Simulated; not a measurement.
# Cr on the Al site in wurtzite AlN

Computed with PBE, PAW (plane waves to 420 eV). A 3×2×2 supercell of 96 sites was used; the energies come from a 2×2×2 shifted sampling of its zone. Site at the start: the Al site. Charged cells carry a point-charge image correction with potential alignment at far atoms. Dielectric constants: PBE linear response of the host. Host gap at this level: 4.03 eV. Finite-size and sampling errors can reach tenths of an eV here. Levels are measured in PBE's own, too narrow, gap. Spin–orbit coupling is left out, and no Hubbard U is applied to the open shells. Each state is the lowest found from its start.

| charge | moment (μB) | largest move off a lattice site (Å) | image correction with alignment (eV) | above the lowest spin state (eV) |
|---|---|---|---|---|
| +1 | 2.0 | 0.04 | 0.32 | 0.00 |
| +1† | not spin-polarised | 0.05 | 0.31 | 1.05 |
| 0 | 3.0 | 0.10 | 0.00 | 0.00 |
| 0 | 3.0 | 0.10 | 0.00 | 0.00 |
| −1 | 4.0 | 0.17 | 0.12 | 0.00 |
| −1 | not spin-polarised | 0.29 | 0.13 | 1.65 |

† A higher spin state that isn't settled.

Starting moments that weren't kept: charge 0 began with 1 μB and ended with 3.0.

Transition levels above the valence-band maximum: ε(+1/0) = 2.21 eV; ε(0/−1) = 3.03 eV. On the lower envelope of the bound states, inside the gap: (+1/0) at 2.21 eV; (0/−1) at 3.03 eV.

Flagged in the runs: a host whose relaxation on this sampling wasn't shown to rest.
